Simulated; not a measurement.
(Ga,In)As alloys, wurtzite start, 16-atom cells

Cells and atoms relaxed. Order is of the mixed sites (0 random, negative unlike neighbours favoured); cell (4) is an ordered arrangement, the others are quasirandom. Sheared cells and those that changed their type are left out. Enthalpies are against end members in the wurtzite type. The wurtzite type need not be the stable form of GaAs and InAs, so that mixing against the stable forms can cost more.

Method: PBE (plane waves to 420 eV, PAW). Spin–orbit coupling is left out; PBE gaps are too small against experiment. In these alloys PBE even puts the s-like conduction state below the top of the valence band, so the gaps listed are only small splittings between the highest filled and lowest empty bands on a 3×4×4 k-mesh, and their trend says nothing of the real gaps.

| site fractions | space group | order in the first shell | volume (Å³/atom) | mixing enthalpy (meV a site of the first mixed sublattice) | PBE gap (eV) |
|---|---|---|---|---|---|
| (1) Ga 0.125, In 0.875 | Pm | -0.14 | 28.81 | 10 | 0.00 |
| (2) Ga 0.250, In 0.750 | Pmc2_1 | -0.11 | 28.00 | 15 | 0.01 |
| (3) Ga 0.500, In 0.500 | P1 | -0.17 | 26.55 | 29 | 0.02 |
| (4) Ga 0.500, In 0.500 | Pmc2_1 | -0.33 | 26.55 | 27 | 0.08 |
| (5) Ga 0.750, In 0.250 | Pmc2_1 | -0.11 | 25.08 | ___ | 0.02 |

**Question.** Some entries are withheld; supply them.

**Answer.** 
- (5) Ga 0.750, In 0.250, mixing enthalpy (meV a site of the first mixed sublattice): 18
